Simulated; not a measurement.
Start from ZrSe₂ in the CdI2 type structure (space group P-3m1, No. 164; layered, stacked along the Cartesian z axis; relaxed with 0.1 eV smearing).

```
CELL_PARAMETERS angstrom
      3.65997     0.00000     0.00000
     -1.82999     3.16963     0.00000
      0.00000     0.00000     5.84091
ATOMIC_POSITIONS crystal
  Zr 0.00000 0.00000 0.00000
  Se 0.33333 0.66667 0.27538
  Se 0.66667 0.33333 0.72462
```

Cartesian axes are those of the cell as printed.

All numbers come from PBEsol-D3(BJ), no SOC, earlier PAW set.

It is then changed as follows: uniaxial strain ε_yy = +1.61 %, all other strain components held at zero, atoms relaxed at fixed cell.

**Question.** Predict the stress tensor and what it implies for the stiffness.

**Answer.** Stress of the strained cell less that of the base (GPa, compression positive):
```
   -0.3     0.0     0.0
    0.0    -1.8    -0.1
    0.0    -0.1    -0.2
```

Then −Δσ_ii/ε with ε = 0.0161 gives secant stiffness values (nonlinear terms included at this strain): C22 ≈ 113 GPa and C12 ≈ 21 GPa.

Whether these cells are dynamically stable was not tested. All final runs are without spin polarisation.
